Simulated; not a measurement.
Junctions of AlN and GaN (001), zinc blende type (AlN and GaN held in this type, which need not be the stable form), 6/6 superlattices on the lattice of AlN with an added in-plane strain; offsets are GaN less AlN, HSE06 edges on the PBE line-up. Strains without a usable line-up are left out.

Levels used, each named beside its values: PBE (plane waves to 420 eV, PAW); HSE06 (plane waves to 420 eV, PAW). Geometries and values that name no level are of the first. No spin–orbit coupling; PBE gaps are too small against experiment. HSE06 ran on meshes of its own (7×7×5, 7×7×4, 6×6×5, 6×6×4); its edges and gaps are taken over the mesh and over extra points off it, mostly where PBE has its edges.

```json
[
 {"lattice": "AlN", "added strain (%)": "-2", "valence offset (eV)": "1.04"},
 {"lattice": "AlN", "added strain (%)": "0", "valence offset (eV)": "0.98"},
 {"lattice": "AlN", "added strain (%)": "1", "valence offset (eV)": "withheld"},
 {"lattice": "AlN", "added strain (%)": "2", "valence offset (eV)": "0.75"},
 {"lattice": "AlN", "added strain (%)": "3", "valence offset (eV)": "0.64"}
]
```

Fit y = a + b x to the rows shown by least squares, with x the second column and y the third, and predict the withheld row.

The fit gives a = 0.914 and b = -0.0825, with a root-mean-square miss of 0.041 on the rows shown. At x = 1 it predicts 0.83; the run gives 0.86, a miss of -0.03.
